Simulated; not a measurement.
LaTiO₂N (within 0.1 Å of Cm, No. 8, 20 atoms in the cell; start mp-754453)

The numbers are results of LDA (plane waves, PAW), not measurements.

Run with plane-wave cutoff 520 eV, 6×6×4 k mesh (along the axes of the cell as run), Fermi–Dirac smearing 0.01 eV, no spin polarisation, scalar-relativistic PAW data made under PBE.

Cell (relaxed at this level):

```yaml
crystal:
  lattice:
    - [5.51820, -0.04769, 0.00363]
    - [-0.08498, 5.51763, 0.00331]
    - [-0.00042, -0.00016, 7.72366]
  atoms:
    - { symbol: La, position: [0.50058, 0.00485, 0.76868] }
    - { symbol: La, position: [0.50076, 0.00473, 0.24168] }
    - { symbol: La, position: [0.00471, 0.50072, 0.24169] }
    - { symbol: La, position: [0.00487, 0.50061, 0.76869] }
    - { symbol: Ti, position: [0.50940, 0.50943, 0.00335] }
    - { symbol: Ti, position: [0.50466, 0.50464, 0.51237] }
    - { symbol: Ti, position: [0.99369, 0.99371, 0.00609] }
    - { symbol: Ti, position: [0.00135, 0.00134, 0.50114] }
    - { symbol: N, position: [0.24764, 0.75019, 0.99709] }
    - { symbol: N, position: [0.54654, 0.54641, 0.74258] }
    - { symbol: N, position: [0.75016, 0.24756, 0.99721] }
    - { symbol: N, position: [0.75080, 0.75072, 0.05224] }
    - { symbol: O, position: [0.24658, 0.75160, 0.49147] }
    - { symbol: O, position: [0.24694, 0.24696, 0.94808] }
    - { symbol: O, position: [0.24617, 0.24615, 0.54952] }
    - { symbol: O, position: [0.44001, 0.44009, 0.25107] }
    - { symbol: O, position: [0.75153, 0.75154, 0.44125] }
    - { symbol: O, position: [0.75163, 0.24661, 0.49133] }
    - { symbol: O, position: [0.94788, 0.94799, 0.74068] }
    - { symbol: O, position: [0.05424, 0.05412, 0.25381] }
```

| Quantity | Result |
|---|---|
| band gap | 0.31 eV |
| Γ–Γ gap | 0.36 eV |

Spin–orbit coupling is not included.

Computed values are for the static lattice.

Cost on a shared machine: roughly 4 core-minutes.

A start named mp-… is a Materials Project structure, which need not be a measured phase.

The program is a quantum-chemistry and plane-wave code.
